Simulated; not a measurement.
Rutile CoF2 was calculated with LDA (PAW).

Numerical settings: plane-wave cutoff 520 eV, 8×8×10 k mesh (along the axes of the cell as run), Fermi–Dirac smearing 0.01 eV, spin-polarised with parallel moments, scalar-relativistic PAW data made under PBE.

Cell (measured lattice):

```
CELL_PARAMETERS angstrom
      4.69540     0.00000     0.00000
      0.00000     4.69540     0.00000
      0.00000     0.00000     3.17740
ATOMIC_POSITIONS crystal
  Co 0.00000 0.00000 0.00000
  Co 0.50000 0.50000 0.50000
  F  0.30308 0.30308 0.00000
  F  0.80308 0.19692 0.50000
  F  0.19692 0.80308 0.50000
  F  0.69692 0.69692 0.00000
```
Starting moments (μB, in the order of the record's atoms Co Co F F F F): 3.0 3.0 0.0 0.0 0.0 0.0.

Question: Predict the magnetic moment (largest site, within a sphere).

Answer: 
- magnetic moment (largest site, within a sphere) = 2.53 μB

Note: the magnetic order was assumed, not searched for or taken from measurement; cell and atoms aren't relaxed at this level (pressure -10.2 GPa); functionals without U or exact exchange can leave correlated insulators metallic, so the missing gap need not be real.

Moments are spin moments.

Computing time: about 100 core-seconds (a rough figure).
